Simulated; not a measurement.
Base system: InSb in the zinc blende structure (space group F-43m, No. 216; a = 6.5189 Å). Axes: x, y, z lie along the cube axes.

Method: PBEsol (PAW, no spin-orbit coupling).

Before the change:

```
Quantity   Result
--------  -------
Pressure  0.0 GPa
```

Modification: tensor shear ε_xy = +1.71 % (engineering shear γ = 0.0342), atoms relaxed at fixed cell.

**Question.** Estimate the effect on the largest internal atomic displacement.

**Answer.** The largest internal atomic displacement comes out as 0.019 Å.

**Question.** How does this affect the pressure?

**Answer.** The pressure (mean of the normal stresses, compression positive) is still 0.0 GPa.

**Question.** What does the calculation give for the valley order after the change?

**Answer.** The valley order (the lowest conduction-band minima on the path, energy above the VBM, named in the base's zone) comes out as Γ 0.01 eV; L along [1-1-1] 0.20 eV; L along [111] 0.47 eV; X along [001] 0.96 eV.

**Question.** How does this affect the energy relative to the base?

**Answer.** The energy increases by 3.5 meV/atom.

PBEsol gives unstrained InSb no gap, though the real crystal is a semiconductor, and puts the s-like level at Γ below the p-like triplet. The Γ minimum above is therefore a p-like level split off by the shear, not the usual s-like conduction valley. With Sb present, leaving out spin-orbit coupling also changes the band edges. The cells carry an imposed strain or load. No phonon test of stability was made. The final runs are not spin-polarised.
